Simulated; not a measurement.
Band offsets of ZnO less GaN at a (11-20) junction, both in the wurtzite type on the lattice of ZnO, plain interfaces, from a 7/7 superlattice relaxed at PBE. Every level ran on that geometry; hybrids on coarser meshes.

Values marked by level come from PBE (plane waves to 420 eV, PAW); r2SCAN (plane waves to 500 eV, PAW); HSE06 (plane waves to 420 eV, PAW); HSE06 with spin-orbit coupling (plane waves to 420 eV, PAW). Geometries and values that name no level are of the first. Values not marked SOC have no spin–orbit coupling; PBE gaps are too small against experiment. Its k-point mesh 4×5×1, Fermi–Dirac width 0.01 eV. HSE06 ran on meshes of its own (4×4×6, 3×3×1, 3×3×5); its edges and gaps are taken over the mesh and over extra points off it, mostly where PBE has its edges.

```
level                     valence offset (eV)  conduction offset (eV)  alignment
------------------------  -------------------  ----------------------  ---------
PBE                                     -0.50                   -1.24    type II
r2SCAN                                  -0.59                   -1.30    type II
HSE06 edges, PBE line-up                  [?]                     [?]        [?]
HSE06                                     [?]                     [?]          –
HSE06+SOC                                 [?]                     [?]        [?]
```

### Question
Fill in the missing entries.

### Answer

- HSE06 edges, PBE line-up, valence offset (eV): -0.95
- HSE06 edges, PBE line-up, conduction offset (eV): -1.22
- HSE06 edges, PBE line-up, alignment: type II
- HSE06, valence offset (eV): -1.01
- HSE06, conduction offset (eV): -1.27
- HSE06+SOC, valence offset (eV): -1.00
- HSE06+SOC, conduction offset (eV): -1.28
- HSE06+SOC, alignment: type II

Against the last row, PBE's valence offset differs by +0.50 eV and its conduction offset by +0.04 eV (PBE less that row).
